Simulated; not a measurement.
A user runs the unnamed code on CsBr (Pm-3m, 2 atoms in the cell) and asks whether the run is sound. The aim is a self-consistent single point with DFT, PBEsol, plane waves, default PAW files made with PBE.

Cell that was meant: a = 4.3754 Å, b = 4.3754 Å, c = 4.3754 Å, α = 90.00°, β = 90.00°, γ = 90.00°.

Part of the input:

Unnamed-code input:
```yaml
# CsBr
crystal:
  lattice:
    - [2.315343, 0.000000, 0.000000]
    - [0.000000, 2.315343, 0.000000]
    - [0.000000, 0.000000, 2.315343]
  atoms:
    - { symbol: Cs, position: [0.000000, 0.000000, 0.000000] }
    - { symbol: Br, position: [0.500000, 0.500000, 0.500000] }
kpoints:
  mp_grid: { grid: [5, 5, 5] }
hamiltonian:
```

Output (repeated stretches shortened):

```
WARN basis.ecutwfc = 420 eV, the default
WARN dft: RAYON_NUM_THREADS=1 ignored (pool sized by the plan → 1); use --threads N
   [... lines left out ...]
PAW frozen core: Br, regenerated for the run's functional, and the local potential with it
Initial density: superposition of atomic densities (neutral atoms: chi_scale 0, normalization atom), corrected by the library's trained network
Initial wavefunctions: pseudopotential atomic-orbital guess
Eigensolver: davidson
Functional: x = pbesol(κ = 0.804, μ = 0.12345679012345678), c = pbesol(β = 0.046)
SCF iter   1: F=—  HF=-8760.145991 eV  |F-HF|=—  |Δ(HF+E_count)|=         —  Δρ=2.92e0  dr2=9.35e2  ethr=1.77e-3  ⟨swp⟩=9.5  Hψ=1118  notcnv=0  defer=14
all-band conjugate gradients solve this SCF's bands
   [... lines left out ...]
WARN: the bands overlap at the fill by count (8 filled at each k-point of a channel) …
SCF 1 converged in 8 iterations: F = -8254.388330 eV  dr2 = 2.26e-8
Free energy (F): -8254.388330 eV
Internal energy: -8254.388330 eV  (E = F + TS)
E sigma→0 (E₀):  -8254.388330 eV
Fermi energy:    56.127185 eV
--- Forces (eV/Å), atoms counted from 1 ---
  atom   1  Cs     0.00000000     0.00000000     0.00000000
  atom   2  Br     0.00000000     0.00000000     0.00000000
--- Stress (GPa, compression-positive) ---
     1819.281971       0.000000       0.000000
       -0.000000    1819.281971       0.000000
       -0.000000       0.000000    1819.281971
  P = ⅓ Tr σ = 1819.2820 GPa (18192.820 kbar)
  The stress holds the Pulay correction. Without it, at fixed plane waves, as pw.x and ABINIT print it: P = 1818.9184 GPa
```

Q: Can these results be used? Check the input.

A: The run is not sound. The fault is this: lattice multiplied by the bohr radius once too often. 1 bohr is 0.529 Å, so a mix-up scales every length by 1.89 or 0.529 and the volume by 6.75 or 0.148. To fix it, give the lengths in the unit that the key or card expects. The run converged in 8 iterations without an error; against the sound input the free energy rises by 35.7 eV/atom, the pressure goes from -1.15 to 1819 GPa and no clean gap remains on the mesh (levels overlap or are partly filled), against 4.13 eV before. The full log also holds (shortened here): “WARN: iter 1: σ=0 fill of 8 bands saw a band overlap (occupied 43.2028 eV > unoccupied 40.6309 eV) — on an unconverged iterate often a transient of an (band_overlap_at_count)”.

An input that runs soundly differs in these lines (not the only fix; some lines may just follow from the change or write a value another way):
```diff
-    - [2.315343, 0.000000, 0.000000]
-    - [0.000000, 2.315343, 0.000000]
-    - [0.000000, 0.000000, 2.315343]
+    - [4.375365, 0.000000, 0.000000]
+    - [0.000000, 4.375365, 0.000000]
+    - [0.000000, 0.000000, 4.375365]
```

With that input, the run converged in 6 iterations: free energy E − TS (on the zero of these files) -8325.8017 eV; top of the valence band (on the code's own zero) 2.47 eV; gap on the k-point mesh 4.13 eV; pressure -1.15 GPa (DFT, PBEsol, plane waves, default PAW files made with PBE).

On the sound input: the starting cell comes from a database of computed structures (which also holds hypothetical and non-ambient phases and stackings), without a prior relaxation at this level. Its lattice was rescaled by a random factor within 2.5 % of one. The unnamed code's pressure includes its estimate of the finite-basis (Pulay) stress.
